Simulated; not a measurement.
Results of LC-ωPBE (plane waves, PAW) for NiAs-type CoSb.

Numerical settings: plane-wave cutoff 460 eV, 9×9×6 k mesh (along the axes of the cell as run), Fermi–Dirac smearing 0.05 eV, no spin polarisation, scalar-relativistic PAW data made under PBE.

Computed at the level's own relaxed cell.

Q: Give the computed lattice parameter a and lattice parameter c.

A: 
lattice parameter a: 3.729 Å
lattice parameter c: 5.109 Å

Note: the run has no spin polarisation, so it can have missed a magnetic state.

Spin–orbit coupling is not included.

Static lattice: no zero-point or thermal effects.
